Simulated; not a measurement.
Ni: point defects

The reference is an 8-atom supercell of Ni in the fcc (Cu type) structure (space group Fm-3m, No. 225; a = 3.519 Å; ferromagnetic) at its relaxed geometry.

One neutral defect a cell, atoms relaxed at fixed cell.

Method: PBE (PAW, no SOC), earlier PAW set.

```json
[
 {"variant": "perfect supercell", "pressure": "-0.1 GPa", "largest displacement of a host atom from its site in the perfect cell": "–"},
 {"variant": "Ge on a Ni site", "pressure": "5.4 GPa", "largest displacement of a host atom from its site in the perfect cell": "0.00 Å"},
 {"variant": "Ni interstitial (started 1.50 Å from the nearest host atom), symmetric start", "pressure": "66.1 GPa", "largest displacement of a host atom from its site in the perfect cell": "0.21 Å"},
 {"variant": "Pt on a Ni site", "pressure": "15.1 GPa", "largest displacement of a host atom from its site in the perfect cell": "0.00 Å"}
]
```

In so small a cell the defect repeats every few ångströms: this is an ordered compound, not a dilute defect. With Ge or Pt on a Ni site, symmetry fixes every atom of this cell in place, so the 0.00 Å does not show how the neighbours of a dilute impurity relax. The interstitial moved from its start to the octahedral site, 1.97 Å from six Ni atoms; as its start was symmetric, it may sit on a saddle. The substituted cells started slightly shaken.
